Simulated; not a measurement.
GaN (zinc blende type) under epitaxial strain on (111)

In-plane vectors held, the normal and the atoms relaxed at PBE; strains carry about 0.1 % of mesh error. Materials are held in the type named, stable or not.

Methods: PBE (plane waves to 420 eV, PAW); r2SCAN (plane waves to 500 eV, PAW); PBE with spin-orbit coupling (plane waves to 420 eV, PAW); HSE06 (plane waves to 420 eV, PAW); HSE06 with spin-orbit coupling (plane waves to 420 eV, PAW). Geometries and values that name no level are of the first. Values not marked SOC have no spin–orbit coupling; PBE gaps are too small against experiment. HSE06 ran on meshes of its own (9×9×3, 6×6×2); its edges and gaps are taken over the mesh and over extra points off it, mostly where PBE has its edges.

| in-plane lattice of | strain a1 (%) | strain a2 (%) | strain along the normal (%) | PBE gap (eV) | HSE06 gap (eV) | HSE06+SOC gap (eV) |
|---|---|---|---|---|---|---|
| SiC | -3.71 | -3.71 | +1.62 | 1.69 | 2.95 | 2.95 |
| AlN | -3.20 | -3.20 | +1.39 | 1.69 | 2.94 | 2.94 |
| BP | 0.00 | 0.00 | 0.00 | [?] | 2.75 | 2.75 |
| BAs | +5.74 | +5.74 | -2.12 | 0.66 | 1.78 | 1.78 |
| InN | +11.00 | +11.00 | -3.69 | 0.12 | – | – |

Q: Complete the blanks.

A: 
- BP, PBE gap (eV): 1.54
